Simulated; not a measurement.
Results of PBEsol (PAW) for fluorite PtAl₂.

Run with plane-wave cutoff 520 eV, 20×20×20 k mesh, Fermi–Dirac smearing of the program's default width, scalar-relativistic PAW data made under PBE.

Computed at the level's own relaxed cell.

Hill averages of the elastic tensor: K = 138.8 GPa, G = 41.6 GPa. Volume 17.084 Å³/atom, mean atomic mass 83.016 u.

Q: Work out the density, the sound velocities of a polycrystal and the elastic Debye temperature at this level.

A: ρ = 1.66054 × 83.016/17.084 = 8.069 g/cm³. v_l = √[(K + 4G/3)/ρ] = 4.907 km/s and v_t = √(G/ρ) = 2.271 km/s. The mean follows from 3/v_m³ = 1/v_l³ + 2/v_t³: v_m = 2.558 km/s. Θ_D = (ħ/k_B) v_m (6π²/V)^(1/3) = 76.38 K Å s/km × 2.558 × 1.5134 Å⁻¹ = 296 K, counting all atoms of the cell.
